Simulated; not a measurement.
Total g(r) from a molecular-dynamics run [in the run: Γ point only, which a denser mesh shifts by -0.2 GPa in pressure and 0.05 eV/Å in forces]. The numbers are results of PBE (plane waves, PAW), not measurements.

```tsv
r (Å)	g(r)
1.02	0.00
1.14	0.00
1.26	0.00
1.38	0.00
1.50	0.00
1.62	0.00
1.74	0.29
1.86	4.51
1.98	2.76
2.10	0.25
2.22	0.00
2.34	0.00
2.46	0.00
2.58	0.00
2.70	0.00
2.82	0.04
2.94	0.91
3.06	3.81
3.18	3.27
3.30	0.68
3.42	0.33
3.54	1.70
3.66	2.86
3.78	1.32
3.90	0.17
4.02	0.01
4.14	0.07
4.26	0.41
4.38	0.93
```

Question: Which system gave this curve?
(A) Si15Sb, liquid, 2016 K
(B) Al (fcc), crystal, 706 K
(C) SiC (zinc blende; 3C polytype), crystal, 910 K
(D) Si15B, liquid, 2078 K

Answer: C, SiC (zinc blende; 3C polytype), crystal, 910 K
